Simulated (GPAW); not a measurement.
```yaml
crystal:
  lattice:
    - [3.87416, 0.00000, 0.00000]
    - [-1.93708, 3.35512, 0.00000]
    - [0.00000, 0.00000, 6.30764]
  atoms:
    - { symbol: Ca, position: [0.33333, 0.66667, 0.99988] }
    - { symbol: Ca, position: [0.66667, 0.33333, 0.49988] }
    - { symbol: F, position: [0.33333, 0.66667, 0.37512] }
    - { symbol: F, position: [0.66667, 0.33333, 0.87512] }
```

Computed with PBEsol, GPAW PAW datasets PBEsol (made by gpaw-setup) (plane waves; GPAW).

The set-up and first iterations of a GPAW log for CaF (P6_3mc, 4 atoms in the cell):

```
Input parameters:
  kpts: [13 13  7]
  maxiter: 100
  mode: {ecut: 950,
         name: pw}
  nbands: -8
  occupations: {name: methfessel-paxton,
                order: 0,
                width: 0.136}
  symmetry: {symmorphic: False,
             tolerance: 0.0005}
  xc: PBEsol

species:
  Ca:
    name: Calcium
    Z: 20.0
    valence: 10
    core: 10
    charge: 0.0
    file: Ca.PBEsol.gz

    # Using partial waves for Ca as LCAO basis

  F:
    name: Fluorine
    Z: 9.0
    valence: 7
    core: 2
    charge: 0.0
    file: F.PBEsol.gz

    # Using partial waves for F as LCAO basis

Reference energy: -42387.131448  # eV

Spin-paired calculation

Convergence criteria:
 Maximum [total energy] change in last 3 cyles: 0.0005 eV / valence electron
 Maximum integral of absolute [dens]ity change: 0.0001 electrons / valence electron
 Maximum integral of absolute [eigenst]ate change: 4e-08 eV^2 / valence electron
 Maximum number of scf [iter]ations: 100

   [... lines left out ...]
  Fine grid: 56*56*96 grid
  Total Charge: 0.000000

Density mixing:
  Method: separate
  Backend: pulay
  Linear mixing parameter: 0.05
  old densities: 5
  Damping of long wavelength oscillations: 50

Hamiltonian:
  XC and Coulomb potentials evaluated on a 56*56*96 grid
  External potential:
    NoExternalPotential

XC parameters: PBEsol with 2 nearest neighbor stencil

Number of atoms: 4
Number of atomic orbitals: 18
Number of bands in calculation: 25
Number of valence electrons: 34
Bands to converge: occupied

Density initialized from atomic densities
  18 bands from LCAO basis set
  7 bands from random numbers

Atomic positions and initial magnetic moments

Positions:
   0 Ca    -0.000002    2.236746    6.306886    ( 0.0000,  0.0000,  0.0000)
   1 Ca     1.937080    1.118371    3.153065    ( 0.0000,  0.0000,  0.0000)
   2 F     -0.000002    2.236746    2.366123    ( 0.0000,  0.0000,  0.0000)
   3 F      1.937080    1.118371    5.519945    ( 0.0000,  0.0000,  0.0000)

Unit cell:
           periodic     x           y           z      points  spacing
  1. axis:    yes    3.874156    0.000000    0.000000    28     0.1198
  2. axis:    yes   -1.937078    3.355117    0.000000    28     0.1198
  3. axis:    yes    0.000000    0.000000    6.307643    48     0.1314

  Lengths:   3.874156   3.874156   6.307643
  Angles:   90.000000  90.000000 120.000004

Effective grid spacing dv^(1/3) = 0.1296
     iter     time        total  log10-change:
                         energy   eigst   dens
iter:   1 --:--:--   -19.218179
iter:   2 --:--:--   -19.208482   -0.78  -1.36
iter:   3 --:--:--   -18.748526   -1.12  -1.39
iter:   4 --:--:--   -18.732186   -1.67  -1.58
iter:   5 --:--:--   -18.905287   -1.25  -1.62
iter:   6 --:--:--   -18.727710   -1.25  -1.85
iter:   7 --:--:--   -18.731233   -2.51  -2.68
iter:   8 --:--:--   -18.761652   -1.85  -2.65
iter:   9 --:--:--   -18.731546   -2.10  -2.19
iter:  10 --:--:--   -18.732707   -4.03  -3.02
iter:  11 --:--:--   -18.732378c  -4.21  -2.91
iter:  12 --:--:--   -18.731615c  -3.46  -2.99
iter:  13 --:--:--   -18.731638c  -3.97  -3.61
iter:  14 --:--:--   -18.731628c  -5.44  -3.93
iter:  15 --:--:--   -18.731622c  -5.30  -4.09c
iter:  16 --:--:--   -18.731639c  -5.24  -4.13c
```

**Question.** How does the run end?

**Answer.** The run converged in 26 iterations. Convergence of the loop says nothing yet on basis, mesh or lower states. It ends on: free energy E − TS (from the program's reference atoms) -18.7491 eV; Fermi level (on the code's own zero) 5.59 eV; largest force (vector length) 0.012 eV/Å. The log goes on:

```
iter:  17 --:--:--   -18.731633c  -6.49  -4.23c
iter:  18 --:--:--   -18.731628c  -6.09  -4.46c
iter:  19 --:--:--   -18.731640c  -5.55  -4.59c
   [... 2 lines left out ...]
iter:  22 --:--:--   -18.731629c  -6.14  -4.36c
iter:  23 --:--:--   -18.731628c  -7.13  -4.94c
iter:  24 --:--:--   -18.731631c  -6.62  -4.98c
iter:  25 --:--:--   -18.731629c  -6.82  -4.69c
iter:  26 --:--:--   -18.731628c  -7.60c -5.55c
Converged after 26 iterations.

Dipole moment: (-0.000000, 0.000000, 0.521914) |e|*Ang

Energy contributions relative to reference atoms: (reference = -42387.131448)

Kinetic:        +19.530790
Potential:      -14.973401
External:        +0.000000
XC:             -22.147870
Entropy (-ST):   -0.035032
Local:           -1.123631
SIC:             +0.000000
--------------------------
Free energy:    -18.749144
Extrapolated:   -18.731628

Showing only first 2 kpts
 Kpt  Band  Eigenvalues  Occupancy
  0    15     -1.98529    2.00000
  0    16      2.96641    2.00000
  0    17      5.89928    0.00141
  0    18      7.61014    0.00000

  1    15     -1.99087    2.00000
  1    16      3.09259    2.00000
  1    17      5.68760    0.32139
  1    18      7.65978    0.00000

Fermi level: 5.59224

No gap
No difference between direct/indirect transitions
Energy (eV): -18.731628

Forces in eV/Ang:
  0 Ca    0.00000   -0.00000   -0.01155
  1 Ca   -0.00000    0.00000   -0.01155
  2 F     0.00000   -0.00000    0.01172
  3 F     0.00000    0.00000    0.01172

Stress tensor:
    -0.005636     0.000000     0.000000
     0.000000    -0.005636     0.000000
     0.000000     0.000000    -0.000912
Stress (GPa, Voigt): [-0.903  -0.903  -0.1461  0.      0.      0.    ]
```

For comparison: a first run was changed to give this one (lattice scaled by 0.98), and from it to this one the free energy is nearly the same (within 1 meV/atom) and the largest force goes from 0.005 to 0.012 eV/Å.

The starting cell comes from a database of computed structures (which also holds hypothetical and non-ambient phases and stackings), without a prior relaxation at this level. For this run, on top of that: lattice scaled by 0.98. The run gives no clean gap (levels at the Fermi energy touch, overlap or are partly filled at this smearing), which alone does not show that the compound is a metal.

The run was DFT PBEsol, plane waves, GPAW PAW datasets PBEsol (made by gpaw-setup). Main settings of its input:

- mode = pw
- ecut = 950 eV
- xc = PBEsol
- kpts = 13 13 7
- mesh shift (steps) = 0 0 0
- occupations.name = methfessel-paxton
- occupations.width = 0.136 eV
- occupations.order = 0
- nbands = -8
- symmetry.symmorphic = false
- symmetry.tolerance = 0.0005
- maxiter = 100
